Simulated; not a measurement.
**LiCl, response to strain**

Take LiCl in the rock salt structure (space group Fm-3m, No. 225) as the base.

```xyz
2
Lattice="0.0000 2.5752 2.5752 2.5752 0.0000 2.5752 2.5752 2.5752 0.0000" Properties=species:S:1:pos:R:3 pbc="T T T"
Li     0.0000     0.0000     0.0000
Cl     2.5752     2.5752     2.5752
```

Cartesian axes are those of the cell as printed.

Strains are applied to the cell and any free atomic positions relax.

Method: PBE, no spin-orbit coupling.

Notes on the quantities. energy relative to the base: free energy F.

| case | band gap | energy relative to the base | volume per atom |
|---|---|---|---|
| base | 6.26 eV | 0 meV/atom | 17.08 Å³ |
| uniaxial strain ε_zz = −3.00 % | 6.40 eV | +2.8 meV/atom | 16.57 Å³ |
| uniaxial strain ε_zz = −2.50 % | 6.38 eV | +1.9 meV/atom | 16.65 Å³ |
| uniaxial strain ε_zz = −2.00 % | ___ | +1.2 meV/atom | 16.74 Å³ |
| uniaxial strain ε_zz = −1.50 % | ___ | +0.7 meV/atom | 16.82 Å³ |
| uniaxial strain ε_zz = −1.00 % | ___ | +0.3 meV/atom | 16.91 Å³ |
| uniaxial strain ε_zz = +1.00 % | 6.19 eV | +0.3 meV/atom | 17.25 Å³ |
| uniaxial strain ε_zz = +1.50 % | 6.15 eV | +0.6 meV/atom | 17.33 Å³ |
| uniaxial strain ε_zz = +2.50 % | 6.08 eV | +1.5 meV/atom | 17.50 Å³ |
| uniaxial strain ε_zz = +3.00 % | 6.05 eV | +2.2 meV/atom | 17.59 Å³ |

Question: What belongs in the blanks?

Answer: 
- uniaxial strain ε_zz = −2.00 %, band gap: 6.36 eV
- uniaxial strain ε_zz = −1.50 %, band gap: 6.33 eV
- uniaxial strain ε_zz = −1.00 %, band gap: 6.31 eV

Semilocal Kohn–Sham gaps tend to fall short of experiment. Whether these cells are dynamically stable was not tested.
